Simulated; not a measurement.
Levels about the gap of amorphous Si64Ge32 (96 atoms in a cell of 2094 Å³, 3.27 g/cm³; zone centre alone, so wide bands show as single levels with stretches between that a denser mesh fills), at the geometry that PBE relaxed, where it gives -0.1 GPa on a denser mesh. The participation number counts the atoms over which a state spreads; weights are charges in smoothed Voronoi cells. The levels come from a single point, so bond lengths are those of that geometry. Method of the levels: r2SCAN, scalar-relativistic without spin-orbit coupling. Sampling: the zone centre alone; Fermi-Dirac width 0.01 eV; collinear spin, started from moments on atoms (the moments died out). The spacings between levels are values of this cell at the zone centre, not a converged gap of the amorphous solid.

Preparation: random packing, a CHGNet melt and quench, and a DFT relaxation. The hot cell started wider than the set density and was brought back towards it in steps. It is the lowest in DFT energy of 4 quenches. It is a model cell: composition and starting density were chosen by hand, and all elements were melted together. No dispersion term was used. Its density started from a set value of 3.27 and ended at 3.27 g/cm³. Cooling (nominally 52 K/ps over its main leg) ran many orders faster than in experiment, which tends to leave more defects and strain. A cell of this size samples the disorder only roughly. The volume was held where the preparation left it and the shape relaxed, at a PBE pressure of -0.1 GPa (tension).

| E - E(highest filled), eV | filling | spin | participation number | largest on | weight Si | weight Ge |
|---|---|---|---|---|---|---|
| -0.34 | filled | up | 59.9 | Si, 4 neighbours | 0.68 | 0.32 |
| -0.27 | filled | dn | 53.3 | Ge, 4 neighbours | 0.63 | 0.37 |
| -0.27 | filled | up | 53.3 | Ge, 4 neighbours | 0.63 | 0.37 |
| -0.08 | filled | dn | 29.5 | Ge, 3 neighbours | 0.55 | 0.45 |
| -0.08 | filled | up | 29.5 | Ge, 3 neighbours | 0.55 | 0.45 |
| 0.00 | filled | up | 47.6 | Ge, 3 neighbours | 0.57 | 0.43 |
| 0.00 | filled | dn | 47.6 | Ge, 3 neighbours | 0.57 | 0.43 |
| 0.43 | empty | up | 37.0 | Si, 4 neighbours | 0.64 | 0.36 |
| 0.43 | empty | dn | 37.0 | Si, 4 neighbours | 0.64 | 0.36 |
| 0.57 | empty | dn | 47.1 | Ge, 4 neighbours | 0.58 | 0.42 |
| 0.57 | empty | up | 47.1 | Ge, 4 neighbours | 0.58 | 0.42 |
| 0.72 | empty | up | 54.7 | Si, 4 neighbours | 0.59 | 0.41 |
| 0.72 | empty | dn | 54.7 | Si, 4 neighbours | 0.59 | 0.41 |
| 0.78 | empty | up | 46.7 | Ge, 4 neighbours | 0.64 | 0.36 |

Most localised among these is the filled level at -0.08 eV. It still spreads over many atoms, with its largest share on a Ge atom that has 3 neighbours (Si 2.46 Å, Si 2.46 Å, Ge 2.53 Å).
